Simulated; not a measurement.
Start of a relaxation of zinc blende BeTe, (110) cell, strained to MgSe (held in plane at the lattice of MgSe):

```yaml
crystal:
  lattice:
    - [4.23930, 0.00000, 0.00000]
    - [0.00000, 5.99490, 0.00000]
    - [0.00000, 0.00000, 3.83091]
  atoms:
    - { symbol: Be, position: [0.00000, 0.00000, 0.00000] }
    - { symbol: Te, position: [0.50000, 0.25000, 0.00000] }
    - { symbol: Be, position: [0.50000, 0.50000, 0.50000] }
    - { symbol: Te, position: [0.00000, 0.75000, 0.50000] }
```

Level of theory: PBE (plane waves to 420 eV, PAW). Spin–orbit coupling is left out. Its k-point mesh 7×5×8, Fermi–Dirac width 0.01 eV.

Held fixed: cell quantities a, b, angles; free forces relaxed under 0.01 eV/Å.

**Question.** What does it relax into, and how much energy is released?

**Answer.** The energy falls by 0.030 eV, and the end has space group Imm2, which the start had and the run cannot lower.

```yaml
crystal:
  lattice:
    - [4.23930, 0.00000, 0.00000]
    - [0.00000, 5.99490, 0.00000]
    - [0.00000, 0.00000, 3.92403]
  atoms:
    - { symbol: Be, position: [0.00000, 0.00237, 0.00000] }
    - { symbol: Te, position: [0.50000, 0.24763, 0.00000] }
    - { symbol: Be, position: [0.50000, 0.50237, 0.50000] }
    - { symbol: Te, position: [0.00000, 0.74763, 0.50000] }
```
